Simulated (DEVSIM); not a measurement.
Device: W/Ta2O5/p-In0.53Ga0.47As capacitor, at 300 K.

| layer (left to right) | material | thickness (nm) | Na (cm⁻³) |
|---|---|---|---|
| 1 | Ta2O5 | 6.20 | - |
| 2 | In0.53Ga0.47As | 16000 | 1.2e15 |

Metal gate on the left, work function 4.6 eV. Fixed charge at the semiconductor interface 0 cm⁻² (in units of +e); interface traps 5.6e10 cm⁻² eV⁻¹, uniform in energy, neutral level at 0.7 of the gap above the valence band.

The device is made up for the run: typed textbook-type constants, with dimensions and the other settings drawn at random. Values at 300 K; Nc and Nv go as T^1.5, mobilities as T to minus their exponent, the gap by Varshni's rule with the affinity fixed.

| parameter | Ta2O5 | In0.53Ga0.47As |
|---|---|---|
| gap (eV) | 4.4 | 0.74 |
| affinity (eV) | 3.3 | 4.51 |
| permittivity | 24 | 13.9 |
| Nc (cm⁻³) | - | 2.1e17 |
| Nv (cm⁻³) | - | 7.7e18 |
| Varshni α (eV/K) | - | 0.00035 |
| Varshni β (K) | - | 190 |

Model (solved in DEVSIM): 1D Poisson equation in equilibrium, Boltzmann statistics, complete ionisation; no quantum confinement or tunnelling. Metal contacts follow the ideal Schottky-Mott rule: no Fermi-level pinning, no interface dipoles.

Base results: flat-band voltage (V) -0.42; minimum of the low-frequency capacitance (μF/cm²) 0.0307; threshold voltage (band bending 2φF) (V) -0.04.

Question: What follows from this one change: fixed charge 0 → 4.8e+12 cm^-2?

Answer: flat-band voltage -0.42 → -0.65 V; minimum of the low-frequency capacitance little changed (0.0304 μF/cm²); threshold voltage (band bending 2φF) -0.04 → -0.26 V.

Question: What follows from this one change: interface trap density 5.6e+10 → 3e+11 cm^-2 eV^-1?

Answer: flat-band voltage little changed (-0.43 V); minimum of the low-frequency capacitance 0.0307 → 0.0686 μF/cm²; threshold voltage (band bending 2φF) little changed (-0.04 V).

Question: What follows from this one change: temperature 300 → 450 K?

Answer: flat-band voltage -0.42 → -0.24 V; minimum of the low-frequency capacitance 0.0307 → 0.0682 μF/cm²; threshold voltage (band bending 2φF) -0.04 → -0.13 V.

Question: What follows from this one change: gate work function 4.6 → 4.45 eV?

Answer: flat-band voltage -0.42 → -0.57 V; minimum of the low-frequency capacitance little changed (0.0307 μF/cm²); threshold voltage (band bending 2φF) -0.04 → -0.19 V.
